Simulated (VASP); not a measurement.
**TlCl: energy against strain**

TlCl (CsCl type, Pm-3m, 29.506 Å³/atom and stress up to 0.04 GPa in the relaxed cell, cube axes along x, y and z) under a strain ε along a cube axis (axis z), the other axes held. PBE in VASP (plane waves, PAW), 480 eV, 8×8×8 Γ-centred mesh, Gaussian smearing 0.05 eV; ions are relaxed, or left where forces stay under 0.02 eV/Å, within the symmetry of each cell.

Here s stands for strain and y for E less E0.

| strain (%) | E less E0 (meV/atom) |
|---|---|
| -1.50 | 1.17 |
| -1.00 | 0.59 |
| -0.50 | 0.19 |
| 0.00 | 0.00 |
| 0.50 | -0.01 |
| 1.00 | 0.16 |
| 1.50 | 0.51 |
| 3.00 | ? |

Using a parabola, estimate the missing y at s = 3.00 from the other rows, showing the fit.

Least squares gives y = -0.001 - 0.2171·s + 0.3743·s². Residuals (row less fit): 0.003, 0.000, -0.011, 0.001, 0.006, 0.004, -0.006; standard error 0.007 (degrees of freedom: 4). Twice the quadratic coefficient over the volume, 2 × 0.3743 meV × 10⁴ × 0.1602 / 29.506 Å³, is the elastic constant C11 = 40.6 ± 0.3 GPa (± standard error of the fit, which holds the terms cut off). The linear term is larger than the stress left in the relaxed cell explains: at a fixed cutoff the plane-wave basis changes with the cell, which tilts the curve and moves its minimum to a small positive strain. It isn't a property of the crystal. At the withheld row, y = -0.001 - 0.2171 × 3.0 + 0.3743 × 3.0² = 2.716 meV/atom. The calculation gives 2.60 meV/atom, 0.116 meV/atom below the prediction (4.4 % of the range of y in the table). The row lies outside the fitted rows, so this is an extrapolation. From the scatter of the fitted rows alone, a prediction at this place has a standard error of 0.028 meV/atom, so the miss is 4.1 times that.

A polynomial of degree 3 through the 12 other runs of the series gives 2.60 there, so most of the miss is curvature that the fit leaves out. The primitive cell can neither tilt nor turn polar against its symmetry, as such crystals can under strain. Spin-orbit coupling is left out, which can shift these values for the heavy elements here. Rows are the converged runs of the series near zero and its far end, less any whose ions stayed unrelaxed beside relaxed ones; series whose fitted rows scatter by over a few per cent of the range, as at a crossing or softening among them, aren't shown in this form. Most that stay on the fit to the last digits aren't either.
